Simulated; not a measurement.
**CdTe under load (space group Imm2): band-edge transport data**

Data:

```
CELL_PARAMETERS angstrom
     -0.04007     3.20606     3.29579
      3.20606    -0.04007     3.29579
      3.16599     3.16599     0.00000
ATOMIC_POSITIONS crystal
  Cd 0.99749 0.99749 0.00251
  Te 0.25251 0.25251 0.24749
```

Calculation: PBEsol with spin-orbit coupling, rigid bands (plane waves, PAW). Condition of this run: uniaxial stress along [110] of 1 GPa (compression positive) (the target of the relaxation). How the cell was made: cell and atoms relaxed with PBEsol, then loaded as said.

```yaml
band_gap: 0.34 eV
hole conductivity mass (300 K, dilute): 0.29 (x), 0.29 (y), 0.55 (z) mₑ (x and y are not principal axes: holes are lighter along [110] and heavier along [1-10])
effective density of states N_v (300 K): 4.6e18 cm⁻³
density_of_states_mass_holes: 0.32 mₑ
Seebeck coefficient, p-type 1e19 cm⁻³, 300 K: 219 μV/K
best p-type power factor at 300 K for τ = 10 fs (best axis; densities from 1e16 to 1e21 cm⁻³ tried, whether or not they can be reached): 4.9 μW/(cm·K²) at 1e20 cm⁻³
```

Rigid bands; masses and Seebeck coefficients take one relaxation time τ for all states and one kind of carrier; polarons and phonon drag are left out.

This is zinc-blende CdTe (space group No. 216 without load), the form stable at room temperature and pressure; the stress along [110] lowers its symmetry to Imm2.
